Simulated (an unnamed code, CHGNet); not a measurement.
For Ta5Si3 (I4/mcm, No. 140), the machine-learned potential CHGNet 0.3.0 (trained on PBE and PBE+U data) gives:

* **lattice parameter a**: 6.597 Å
* **c axis length**: 11.800 Å

**Question.** What does PBEsol in the unnamed code (PAW) give for the same quantities?

**Answer.** 
- lattice constant a: 6.503 Å (falls by 1.4 %)
- lattice parameter c: 11.816 Å (rises by 0.1 %)

Changes are worked out from the printed values.

Unless a cell is named, each level is at its own relaxed cell (CHGNet 0.3.0 16.05, PBEsol 15.62 Å³/atom).

Levels without +SOC leave out spin–orbit coupling, which shifts energies and cells of such heavy elements.

The unnamed code's density-functional and Hartree–Fock values are scalar-relativistic unless marked +SOC, with PAW data made under PBE.

The unnamed code is an electronic-structure program.
